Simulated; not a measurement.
```yaml
crystal:
  lattice:
    - [6.41017, 0.00000, 0.00000]
    - [0.00000, 5.36286, 0.00000]
    - [0.00000, 0.00000, 4.98656]
  atoms:
    - { symbol: Al, position: [0.00170, 0.33478, 0.99979] }
    - { symbol: Al, position: [0.49830, 0.33478, 0.99979] }
    - { symbol: Si, position: [0.25000, 0.83512, 0.99589] }
    - { symbol: Al, position: [0.75000, 0.83877, 0.99343] }
    - { symbol: Si, position: [0.25000, 0.16488, 0.49589] }
    - { symbol: Al, position: [0.75000, 0.16123, 0.49343] }
    - { symbol: Al, position: [0.49830, 0.66522, 0.49979] }
    - { symbol: Al, position: [0.00170, 0.66522, 0.49979] }
    - { symbol: N, position: [0.02855, 0.32429, 0.38565] }
    - { symbol: N, position: [0.47145, 0.32429, 0.38565] }
    - { symbol: N, position: [0.25000, 0.85287, 0.36060] }
    - { symbol: C, position: [0.75000, 0.81237, 0.38322] }
    - { symbol: N, position: [0.25000, 0.14713, 0.86060] }
    - { symbol: C, position: [0.75000, 0.18763, 0.88322] }
    - { symbol: N, position: [0.47145, 0.67571, 0.88565] }
    - { symbol: N, position: [0.02855, 0.67571, 0.88565] }
```

The mixing enthalpy is taken against the end members in the wurtzite type (which need not be the stable form of CSi), relaxed in the same cell and mesh.

Computed with PBE (plane waves to 420 eV, PAW). No spin–orbit coupling; PBE gaps are too small against experiment. Its k-point mesh 3×4×4, Fermi–Dirac width 0.01 eV.

### Question
Give the composition and order of this alloy cell, and its volume, bond lengths, mixing enthalpy and gap.

### Answer
A 16-atom cell of (Al,Si)(N,C) started in the wurtzite structure, site fractions Al 0.750, Si 0.250, N 0.750, C 0.250, short-range order -0.11 among the nearest mixed sites (0 is random, a negative value favours unlike neighbours), space group Pmc2_1 at the end, an ordered arrangement that its symmetry holds.
```
Quantity                                                                                          Result
----------------------------------------------------------  --------------------------------------------
volume per atom                                                                                 10.71 Å³
Al–N bonds (within 1.22 times the sum of covalent radii)    1.980 Å on average, from 1.923 to 2.060 (16)
Al–C bonds (within 1.22 times the sum of covalent radii)     1.919 Å on average, from 1.888 to 1.950 (8)
N–Si bonds (within 1.22 times the sum of covalent radii)     1.779 Å on average, from 1.746 to 1.821 (8)
mixing enthalpy per site of the first mixed sublattice                                           370 meV
departure of the mean lattice parameter from Vegard's line                                        +0.3 %
PBE gap over the mesh and listed points off it                                                   3.15 eV
```
